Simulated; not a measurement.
A periodic model of liquid or glassy (it is in mid-quench) In₄₈O₇₀: The frame is taken from the quench, at a set temperature of 1080 K (mean kinetic temperature of the ramp that ends there 1152 K), run with the CHGNet potential and a short-range wall. O atoms were pushed apart under 1.9 Å during the dynamics, to hinder bonds among them. The volume is set by the preparation, not predicted. It is a model cell: composition and starting density were chosen by hand, and all elements were melted together. Formal charges leave 4 electrons over. The stretch lasted under a few ps.

```yaml
crystal:
  lattice:
    - [12.13894, 0.00000, 0.00000]
    - [0.00000, 12.13894, 0.00000]
    - [0.00000, 0.00000, 12.13894]
  atoms:
    - { symbol: In, position: [0.34056, 0.89403, 0.71491] }
    - { symbol: In, position: [0.12241, 0.30584, 0.96723] }
    - { symbol: In, position: [0.79531, 0.68722, 0.96023] }
    - { symbol: In, position: [0.57047, 0.03297, 0.58439] }
    - { symbol: In, position: [0.37551, 0.81195, 0.44986] }
    - { symbol: In, position: [0.51484, 0.47624, 0.90726] }
    - { symbol: In, position: [0.89437, 0.04347, 0.55875] }
    - { symbol: In, position: [0.69903, 0.99760, 0.86695] }
    - { symbol: In, position: [0.33054, 0.68981, 0.05465] }
    - { symbol: In, position: [0.79659, 0.83861, 0.67530] }
    - { symbol: In, position: [0.93098, 0.57949, 0.48813] }
    - { symbol: In, position: [0.81543, 0.39593, 0.91744] }
    - { symbol: In, position: [0.28164, 0.57859, 0.31579] }
    - { symbol: In, position: [0.08251, 0.85843, 0.47160] }
    - { symbol: In, position: [0.28488, 0.30602, 0.42052] }
    - { symbol: In, position: [0.46317, 0.62290, 0.63067] }
    - { symbol: In, position: [0.66697, 0.57743, 0.40348] }
    - { symbol: In, position: [0.57359, 0.66240, 0.17831] }
    - { symbol: In, position: [0.90568, 0.68829, 0.22417] }
    - { symbol: In, position: [0.08016, 0.57324, 0.06680] }
    - { symbol: In, position: [0.10527, 0.78106, 0.84510] }
    - { symbol: In, position: [0.34509, 0.41889, 0.10840] }
    - { symbol: In, position: [0.06761, 0.32051, 0.69747] }
    - { symbol: In, position: [0.67290, 0.89158, 0.12858] }
    - { symbol: In, position: [0.46405, 0.08385, 0.34475] }
    - { symbol: In, position: [0.66292, 0.84354, 0.40462] }
    - { symbol: In, position: [0.02494, 0.12664, 0.32295] }
    - { symbol: In, position: [0.83959, 0.32020, 0.51902] }
    - { symbol: In, position: [0.62424, 0.24753, 0.76794] }
    - { symbol: In, position: [0.70997, 0.38223, 0.19976] }
    - { symbol: In, position: [0.55249, 0.33934, 0.48473] }
    - { symbol: In, position: [0.01180, 0.37823, 0.27534] }
    - { symbol: In, position: [0.42218, 0.95280, 0.02256] }
    - { symbol: In, position: [0.24513, 0.14319, 0.19040] }
    - { symbol: In, position: [0.20259, 0.58285, 0.56454] }
    - { symbol: In, position: [0.87590, 0.17063, 0.05496] }
    - { symbol: In, position: [0.55730, 0.74878, 0.88216] }
    - { symbol: In, position: [0.74928, 0.13239, 0.27909] }
    - { symbol: In, position: [0.14221, 0.03789, 0.91766] }
    - { symbol: In, position: [0.70351, 0.54261, 0.70200] }
    - { symbol: In, position: [0.23677, 0.53800, 0.83433] }
    - { symbol: In, position: [0.98627, 0.57732, 0.74851] }
    - { symbol: In, position: [0.34314, 0.18839, 0.81343] }
    - { symbol: In, position: [0.91830, 0.13242, 0.80030] }
    - { symbol: In, position: [0.19080, 0.10824, 0.59013] }
    - { symbol: In, position: [0.16165, 0.85319, 0.20189] }
    - { symbol: In, position: [0.94141, 0.92543, 0.09727] }
    - { symbol: In, position: [0.52923, 0.19329, 0.06036] }
    - { symbol: O, position: [0.97601, 0.07808, 0.95883] }
    - { symbol: O, position: [0.68854, 0.39419, 0.38626] }
    - { symbol: O, position: [0.99742, 0.54078, 0.22153] }
    - { symbol: O, position: [0.71588, 0.94685, 0.54245] }
    - { symbol: O, position: [0.81628, 0.68081, 0.61170] }
    - { symbol: O, position: [0.81185, 0.54972, 0.83514] }
    - { symbol: O, position: [0.90727, 0.61167, 0.05384] }
    - { symbol: O, position: [0.12596, 0.03814, 0.22609] }
    - { symbol: O, position: [0.65066, 0.05591, 0.03774] }
    - { symbol: O, position: [0.96109, 0.88360, 0.59664] }
    - { symbol: O, position: [0.26305, 0.92041, 0.57472] }
    - { symbol: O, position: [0.21158, 0.68537, 0.93256] }
    - { symbol: O, position: [0.42004, 0.43462, 0.42757] }
    - { symbol: O, position: [0.61932, 0.61607, 0.00321] }
    - { symbol: O, position: [0.90241, 0.24312, 0.21962] }
    - { symbol: O, position: [0.47003, 0.29412, 0.82084] }
    - { symbol: O, position: [0.93236, 0.18826, 0.63839] }
    - { symbol: O, position: [0.35326, 0.53285, 0.96147] }
    - { symbol: O, position: [0.32755, 0.52200, 0.68719] }
    - { symbol: O, position: [0.67403, 0.98207, 0.29740] }
    - { symbol: O, position: [0.19048, 0.35690, 0.82139] }
    - { symbol: O, position: [0.99789, 0.83144, 0.24889] }
    - { symbol: O, position: [0.93094, 0.41463, 0.41080] }
    - { symbol: O, position: [0.75287, 0.74605, 0.17159] }
    - { symbol: O, position: [0.07520, 0.67636, 0.51808] }
    - { symbol: O, position: [0.31093, 0.13539, 0.42872] }
    - { symbol: O, position: [0.55100, 0.59756, 0.78217] }
    - { symbol: O, position: [0.92620, 0.71960, 0.82049] }
    - { symbol: O, position: [0.45292, 0.78877, 0.60552] }
    - { symbol: O, position: [0.05303, 0.52527, 0.89009] }
    - { symbol: O, position: [0.80620, 0.67283, 0.41035] }
    - { symbol: O, position: [0.39647, 0.57806, 0.18638] }
    - { symbol: O, position: [0.21141, 0.65639, 0.17660] }
    - { symbol: O, position: [0.42524, 0.85250, 0.87064] }
    - { symbol: O, position: [0.56140, 0.16622, 0.46505] }
    - { symbol: O, position: [0.15239, 0.40447, 0.09728] }
    - { symbol: O, position: [0.33697, 0.64380, 0.46743] }
    - { symbol: O, position: [0.14870, 0.65413, 0.73059] }
    - { symbol: O, position: [0.08121, 0.04212, 0.48919] }
    - { symbol: O, position: [0.82862, 0.99847, 0.73265] }
    - { symbol: O, position: [0.57861, 0.07549, 0.74985] }
    - { symbol: O, position: [0.07118, 0.87431, 0.00242] }
    - { symbol: O, position: [0.21728, 0.84072, 0.36775] }
    - { symbol: O, position: [0.19939, 0.16382, 0.02306] }
    - { symbol: O, position: [0.62085, 0.24621, 0.23534] }
    - { symbol: O, position: [0.41475, 0.10877, 0.94231] }
    - { symbol: O, position: [0.76227, 0.17970, 0.88325] }
    - { symbol: O, position: [0.50625, 0.81024, 0.09658] }
    - { symbol: O, position: [0.68898, 0.29819, 0.60480] }
    - { symbol: O, position: [0.68609, 0.81788, 0.81491] }
    - { symbol: O, position: [0.34681, 0.26933, 0.20640] }
    - { symbol: O, position: [0.94610, 0.43086, 0.63784] }
    - { symbol: O, position: [0.52351, 0.37375, 0.07357] }
    - { symbol: O, position: [0.57934, 0.71761, 0.34628] }
    - { symbol: O, position: [0.69816, 0.54550, 0.20625] }
    - { symbol: O, position: [0.96941, 0.29275, 0.86615] }
    - { symbol: O, position: [0.11785, 0.12906, 0.76599] }
    - { symbol: O, position: [0.27476, 0.85671, 0.08452] }
    - { symbol: O, position: [0.11884, 0.27790, 0.34009] }
    - { symbol: O, position: [0.81109, 0.34502, 0.07639] }
    - { symbol: O, position: [0.58535, 0.51457, 0.55961] }
    - { symbol: O, position: [0.65954, 0.39329, 0.82919] }
    - { symbol: O, position: [0.43967, 0.06781, 0.16323] }
    - { symbol: O, position: [0.86002, 0.04091, 0.17253] }
    - { symbol: O, position: [0.21796, 0.91719, 0.82323] }
    - { symbol: O, position: [0.21585, 0.28446, 0.60000] }
    - { symbol: O, position: [0.85184, 0.15107, 0.42076] }
    - { symbol: O, position: [0.50252, 0.93334, 0.41879] }
    - { symbol: O, position: [0.18933, 0.47020, 0.40239] }
    - { symbol: O, position: [0.80616, 0.86587, 0.98474] }
```

Computed with PBE, scalar-relativistic without spin-orbit coupling (plane waves to 420 eV, PAW). Sampling: the zone centre alone; Fermi-Dirac width 0.1 eV; no spin polarisation.

Q: What static pressure (without the ions' kinetic part) does the frame have on this sampling and cutoff?

A: -0.42 GPa

Q: What forces act on the atoms?

A: 
```
atom     Fx     Fy     Fz
----  -----  -----  -----
In1    1.68  -0.33   0.87
In2   -1.30   0.30  -1.37
In3    0.68   0.72  -0.84
In4   -0.09   0.35  -0.73
In5   -0.90   1.44   0.37
In6    1.02  -1.55   0.75
In7    0.19  -0.91  -0.58
In8    0.46   0.30   0.48
In9   -0.21   1.14   0.26
In10   1.63  -1.44   0.08
In11   0.09   0.25   0.20
In12   0.50   0.07  -0.76
In13   0.12  -0.19   0.20
In14   0.34  -0.15   1.46
In15  -0.51   1.83   0.33
In16  -1.13  -1.70  -0.63
In17   0.13  -2.39  -0.58
In18   0.62  -1.23  -1.15
In19  -1.46  -1.76   0.09
In20  -0.44  -0.17  -0.68
In21  -1.65   0.86   0.70
In22   0.75  -0.73   0.77
In23   0.94  -1.13   0.31
In24   0.74   1.80  -0.16
In25  -0.27   0.62  -0.75
In26   1.29   2.31   0.44
In27  -1.39   1.03   1.79
In28  -0.62  -0.94   0.03
In29   0.47  -1.83  -1.06
In30  -1.36   0.95   1.32
In31   0.72   0.76  -0.37
In32  -0.01   1.99  -2.27
In33  -1.26  -0.24   0.42
In34   1.40   0.52  -0.46
In35   1.51  -1.23   0.34
In36  -1.33   1.87   0.36
In37  -1.29  -1.69   1.10
In38  -0.17   0.51   0.68
In39  -0.04  -0.97   0.21
In40   0.22  -0.06  -0.53
In41  -1.27  -0.60  -0.35
In42  -1.96   0.61  -0.19
In43  -1.00   0.13  -1.55
In44   0.33   0.35   0.41
In45   1.94   0.13   0.91
In46   0.32  -0.56   0.40
In47   0.35  -1.94  -2.24
In48  -0.32   0.09   1.06
O49   -0.24  -0.40   0.15
O50    0.61   0.76   0.53
O51    0.61  -0.22   0.93
O52    0.28  -1.06  -0.09
O53   -0.95  -2.08   1.13
O54    0.03  -0.67   0.06
O55    0.69   0.61   0.81
O56   -0.28  -1.53  -0.61
O57   -0.43  -1.02  -0.40
O58   -0.38   0.36  -1.06
O59   -0.69   0.53  -1.09
O60    0.17  -0.79   1.06
O61   -0.43  -2.14   0.01
O62   -0.61   1.00  -1.25
O63    1.31  -0.50   0.75
O64   -0.05   1.59   0.39
O65    0.10   1.76  -0.51
O66    1.51  -1.22   0.59
O67    0.20   0.78  -1.08
O68   -0.33  -1.23  -1.09
O69    1.22   0.14  -0.04
O70   -0.31   0.31  -0.01
O71   -1.43   1.35   2.33
O72   -1.06   1.11   0.07
O73   -1.68   0.42  -1.17
O74    0.48  -0.06  -0.71
O75   -0.20   0.69  -0.13
O76    1.20   2.10  -0.02
O77    0.27   0.46   0.99
O78    1.40  -1.24   1.80
O79    1.02   0.45  -1.75
O80    1.94  -0.41  -0.37
O81   -2.29   0.50  -0.07
O82    0.31   0.01  -0.08
O83   -0.35  -0.95   0.11
O84    0.69   1.04   0.64
O85    0.42   0.81   0.09
O86   -0.19  -0.30  -1.62
O87   -2.39  -0.24  -2.18
O88   -0.51   0.32   0.80
O89    0.34  -0.18  -0.06
O90    0.14   0.59   0.08
O91    0.40  -0.36  -0.55
O92   -0.19  -0.22  -0.39
O93    0.14  -2.49  -0.70
O94    0.91  -0.85   1.56
O95    0.24  -0.26  -0.15
O96    0.94   0.07  -0.34
O97   -0.27   0.09   0.51
O98    0.96   1.23  -1.06
O99    0.24   1.60   0.26
O100   0.18   1.35   0.25
O101  -0.73  -0.10  -1.44
O102  -1.57  -1.20   0.06
O103  -0.60   0.50   1.41
O104  -0.47   0.79   0.53
O105  -0.38   0.07  -0.37
O106   2.39   1.01  -0.76
O107   1.23  -3.04   0.02
O108   0.79  -0.74  -2.25
O109   0.91   1.34   0.62
O110   0.90   2.37   0.83
O111  -0.62  -0.05   1.08
O112  -0.69   0.93   0.62
O113  -1.51  -0.33   0.54
O114  -0.73  -0.66  -0.79
O115   0.75  -0.29   0.36
O116  -0.92  -0.60   1.11
O117  -0.16   0.15   0.96
O118  -0.72   1.03   1.11
```
(forces in eV/Å)
